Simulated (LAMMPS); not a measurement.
One set-up with several potentials: Ni (fcc), a cell about 110 Å long along the (001) normal with half to two thirds of it melted and the whole then held at 1210 K and zero normal pressure.

Interatomic potentials used:
- EAM-type CuNi.eam.alloy: classical MD, pair style eam/alloy, file CuNi.eam.alloy (LAMMPS); Onat and Durukanoglu, J Phys Cond Matt, 26, 035404 (2014)
- EAM-type Ni.adp: classical MD, pair style adp, file Ni.adp (LAMMPS); Mishin et al, Acta Mater, 53, 4029 (2005)
- MEAM Ni.meam: classical MD, pair style meam, file Ni.meam (LAMMPS)
- MEAM library.meam-Ni: classical MD, pair style meam, file library.meam (library.meam-Ni) (LAMMPS); Baskes, Phys Rev B, 46, 2727-2742 (1992)

```json
[
 {"potential": "EAM-type CuNi.eam.alloy", "speed": "133 ± 8 m/s", "direction": "the crystal grows", "rough cost (ms per atom and simulated ps)": "1 to 3"},
 {"potential": "EAM-type Ni.adp", "speed": "105 ± 6 m/s", "direction": "the crystal grows", "rough cost (ms per atom and simulated ps)": "1 to 3"},
 {"potential": "MEAM Ni.meam", "speed": "55 ± 3 m/s", "direction": "the crystal grows", "rough cost (ms per atom and simulated ps)": "3 to 10"},
 {"potential": "MEAM library.meam-Ni", "speed": "27.8 ± 0.9 m/s", "direction": "the crystal grows", "rough cost (ms per atom and simulated ps)": "3 to 10"}
]
```

Costs are rough: whole-run CPU time with set-up and analysis, from shared machines, in bands a factor of about three wide.

Caution: the potential MEAM library.meam-Ni is a first-neighbour MEAM set with a 4 Å cutoff, used here without a parameter file and away from the static properties it was fitted to.

The ± values are statistical; the model's systematic error is not in them.
